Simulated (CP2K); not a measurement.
**A self-consistent single point of Si (P6_3/mmc, 6 atoms in the cell) with CP2K**

Computed with CP2K with PBE, GPW, DZVP-MOLOPT-SR-GTH basis, GTH-PBE potentials (GTH_POTENTIALS).

Input:

```
&GLOBAL
  PROJECT calc
  RUN_TYPE ENERGY_FORCE
  PRINT_LEVEL LOW
&END GLOBAL
&FORCE_EVAL
  METHOD Quickstep
  STRESS_TENSOR ANALYTICAL
  &DFT
    BASIS_SET_FILE_NAME BASIS_MOLOPT
    POTENTIAL_FILE_NAME GTH_POTENTIALS
    &QS
      METHOD GPW
      EPS_DEFAULT 1E-10
    &END QS
    &MGRID
      CUTOFF 400
      REL_CUTOFF 60
      NGRIDS 4
    &END MGRID
    &SCF
      SCF_GUESS ATOMIC
      EPS_SCF 1E-7
      MAX_SCF 100
      ADDED_MOS 5
      &DIAGONALIZATION
        ALGORITHM STANDARD
      &END DIAGONALIZATION
      &MIXING
        METHOD BROYDEN_MIXING
        ALPHA 0.2
        NBUFFER 8
      &END MIXING
      &SMEAR ON
        METHOD MARZARI_VANDERBILT
        SIGMA [eV] 0.2
      &END SMEAR
    &END SCF
    &KPOINTS
      SCHEME MONKHORST-PACK 6 6 6
      GAMMA_CENTERED T
    &END KPOINTS
    &XC
      &XC_FUNCTIONAL PBE
      &END XC_FUNCTIONAL
    &END XC
    &PRINT
      &MO
        EIGENVALUES T
        OCCUPATION_NUMBERS T
        NDIGITS 8
        FILENAME mo
        &EACH
          QS_SCF 0
        &END EACH
        ADD_LAST NUMERIC
      &END MO
      &MULLIKEN OFF
      &END MULLIKEN
    &END PRINT
  &END DFT
  &SUBSYS
    &CELL
      ABC 5.08721000 5.08720992 4.25384000
      ALPHA_BETA_GAMMA 90.00000000 90.00000000 120.00000053
      PERIODIC XYZ
    &END CELL
    &COORD
      SCALED
      Si       0.66736000     0.83368000     0.25000000
      Si       0.33264000     0.16632000     0.75000000
      Si       0.83368000     0.66736000     0.75000000
      Si       0.16632000     0.33264000     0.25000000
      Si       0.16632000     0.83368000     0.25000000
      Si       0.83368000     0.16632000     0.75000000
    &END COORD
    &KIND Si
      BASIS_SET DZVP-MOLOPT-SR-GTH-q4
      POTENTIAL GTH-PBE-q4
    &END KIND
  &END SUBSYS
  &PRINT
    &FORCES ON
    &END FORCES
    &STRESS_TENSOR ON
    &END STRESS_TENSOR
  &END PRINT
&END FORCE_EVAL
```

Output (repeated stretches shortened):

```
 GLOBAL| Method name                                                        CP2K
 GLOBAL| Project name                                                       calc
 GLOBAL| Run type                                                   ENERGY_FORCE

 TOTAL NUMBERS AND MAXIMUM NUMBERS

  Total number of            - Atomic kinds:                                   1
                             - Atoms:                                          6
                             - Shell sets:                                     6
                             - Shells:                                        30
                             - Primitive Cartesian functions:                 24
                             - Cartesian basis functions:                     84
                             - Spherical basis functions:                     78

  Maximum angular momentum of- Orbital basis functions:                        2
                             - Local part of the GTH pseudopotential:          0
                             - Non-local part of the GTH pseudopotential:      2

 SCF PARAMETERS         Density guess:                                    ATOMIC
                        max_scf:                                             100
                        max_diis:                                              4
                        eps_scf:                                        1.00E-07
                        eps_diis:                                       1.00E-01
                        eps_eigval:                                     1.00E-05
                        level_shift [a.u.]:                             0.000000
                        added MOs                                         5    0
                        Mixing method:                            BROYDEN_MIXING
                                                charge density mixing in g-space
                        Smear method:                         MARZARI_VANDERBILT
                        Smearing width (sigma) [a.u.]:                  7.35E-03
                        Accuracy threshold:                             1.00E-10
                        No outer SCF

 Extrapolation method: initial_guess

 Number of electrons:                                                         24
 Number of occupied orbitals:                                                 12
 Number of molecular orbitals:                                                17

 Number of orbital functions:                                                 78
 Number of independent orbital functions:                                     78

 SCF WAVEFUNCTION OPTIMIZATION

  Step     Update method      Time    Convergence         Total energy    Change
     1 NoMix/Diag. 0.20E+00      -     0.84700691       -24.3605600018 -2.44E+01
     2 Broy./Diag. 0.20E+00      -     0.00585234       -24.1366458898  2.24E-01
     3 Broy./Diag. 0.20E+00      -     0.01352707       -23.6771056671  4.60E-01
     4 Broy./Diag. 0.20E+00      -     0.00438858       -23.5328061944  1.44E-01
     5 Broy./Diag. 0.20E+00      -     0.00062105       -23.5101507953  2.27E-02
     6 Broy./Diag. 0.20E+00      -     0.00025075       -23.5092957650  8.55E-04
     7 Broy./Diag. 0.20E+00      -     0.00003666       -23.5100521700 -7.56E-04
     8 Broy./Diag. 0.20E+00      -     0.00002143       -23.5104613364 -4.09E-04
     9 Broy./Diag. 0.20E+00      -     0.00000153       -23.5105485815 -8.72E-05
    10 Broy./Diag. 0.20E+00      -     0.00000117       -23.5105674226 -1.88E-05
    11 Broy./Diag. 0.20E+00      -     0.00000004       -23.5105653577  2.06E-06

  *** SCF run converged in    11 steps ***

  Electronic density on regular grids:        -23.9999999999        0.0000000001
  Core density on regular grids:               23.9999999954       -0.0000000046
  Total charge density on r-space grids:       -0.0000000045
  Total charge density g-space grids:          -0.0000000045

  Overlap energy of the core charge distribution:               0.00000000000062
  Self energy of the core charge distribution:                -61.54795456884614
  Core Hamiltonian energy:                                     13.21735597132066
  Hartree energy:                                              32.17454404740877
  Exchange-correlation energy:                                 -7.35415724599440
  Smearing free energy correction:                             -0.00035356152544
  Fermi energy:                                                 0.29762937959743

  Total energy:                                               -23.51056535766262

 ENERGY| Total FORCE_EVAL ( QS ) energy [hartree]            -23.510565145795567

 FORCES| Atomic forces [hartree/bohr]
 FORCES|   Atom     x               y               z               |f|
 FORCES|      1 -7.44088415E-03 -4.29602137E-03  1.54453359E-10   8.59200538E-03
 FORCES|      2  7.44083932E-03  4.29607372E-03 -1.54453258E-10   8.59199274E-03
 FORCES|      3  3.12924400E-08 -8.59207523E-03 -1.54447849E-10   8.59207523E-03
 FORCES|      4  2.81268387E-09  8.59207648E-03  1.54445171E-10   8.59207648E-03
 FORCES|      5  7.44083819E-03 -4.29607096E-03  1.54456624E-10   8.59199038E-03
 FORCES|      6 -7.44082747E-03  4.29601735E-03 -1.54454635E-10   8.59195429E-03
 FORCES| Sum    -4.32535952E-14  1.05193632E-14 -5.87865319E-16
 FORCES| Total atomic force                                       4.45182668E-14

 STRESS| Analytical stress tensor [bar]
 STRESS|                        x                   y                   z
 STRESS|      x        4.66413172310E+04   3.66832554859E-02   1.66171523912E-09
 STRESS|      y        3.66832554859E-02   4.66411984346E+04  -7.55619138923E-09
 STRESS|      z        1.66171523912E-09  -7.55619138923E-09  -6.69488471623E+03
 STRESS| 1/3 Trace                                             2.88625436498E+04
```

The run converged in 11 iterations.

The starting cell comes from a database of computed structures (which also holds hypothetical and non-ambient phases and stackings), without a prior relaxation at this level. Values carry the incompleteness of an atom-centred basis.
